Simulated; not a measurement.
Consider TaC in the rock salt structure (space group Fm-3m, No. 225; a = 4.4400 Å).

The other end (x = 1) is TaBe in the rock salt structure (space group Fm-3m, No. 225; a hypothetical phase, not in the database extracts checked): 13.49 Å³/atom, gap zero; this end may not be an ambient phase.

The values are results of PBEsol (PAW; 420 eV plane waves; no spin-orbit coupling), not measurements.

Before the change:

Shortest interatomic distance: 2.220 Å

The change: a fraction x = 0.5 of the C sites is given to Be, ordered in a cell of 8 atoms (starting symmetry C2/m) and fully relaxed.

Starting cell:

```
CELL_PARAMETERS angstrom
      0.00000    -2.30296    -2.30296
     -2.30296    -2.30296     4.60593
     -4.60593     2.30296    -2.30296
ATOMIC_POSITIONS crystal
  Be 0.00000 0.00000 0.00000
  C  0.50000 0.00000 0.50000
  Be 0.75000 0.50000 0.25000
  C  0.25000 0.50000 0.75000
  Ta 0.87500 0.75000 0.62500
  Ta 0.37500 0.75000 0.12500
  Ta 0.62500 0.25000 0.87500
  Ta 0.12500 0.25000 0.37500
```

Question: What happens to the shortest interatomic distance?

Answer: The shortest interatomic distance drops by 0.089 Å, from 2.220 Å to 2.131 Å.

Question: Estimate the effect on the mixing energy.

Answer: The mixing energy is -0.19 eV/atom (to 0.01 eV only: unlike meshes or grids) (against an end that may be hypothetical).

Each cell is one ordered arrangement of few atoms, which overstates ordering effects compared with a random alloy. No phonon test of stability was made. All final runs are without spin polarisation. An odd electron count without spin: TaC and TaBe. Under x(Be) = 0.5, 8 atoms, C2/m the cell changed shape so far that it is another structure.
